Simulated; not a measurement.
Consider CuI in the zinc blende structure (space group F-43m, No. 216; a = 6.021 Å).

The change: full substitution I → Cl, then cell and atoms are relaxed.

Levels (PAW, earlier PAW set): r2SCAN (500 eV, spin-orbit coupling left out); HSE06 (420 eV, no spin-orbit coupling); HSE06+SOC (420 eV, with spin-orbit coupling).

The substituted crystal, zinc blende CuCl, at one geometry, relaxed with r2SCAN, under each level:

The valence-band top lists the three highest levels at Γ (Kramers pairs under SOC), from the VBM.

| level | band gap | lowest conduction level above the VBM at special points | valence-band top at Γ |
|---|---|---|---|
| r2SCAN | 0.96 eV | Γ 0.96 eV; L 3.34 eV; X 3.64 eV | 0.00, 0.00, 0.00 eV |
| HSE06 | 2.40 eV | Γ 2.40 eV; L 4.85 eV; X 4.99 eV | – |
| HSE06+SOC | 2.34 eV | Γ 2.34 eV; L 4.79 eV; X 4.93 eV | 0.00, -0.08, -0.08 eV |

Single points use the geometry relaxed with r2SCAN. The spin-orbit shifts are approximate. Stability against distortions was not tested. No Hubbard U is applied. The runs without spin-orbit coupling are not spin-polarised.
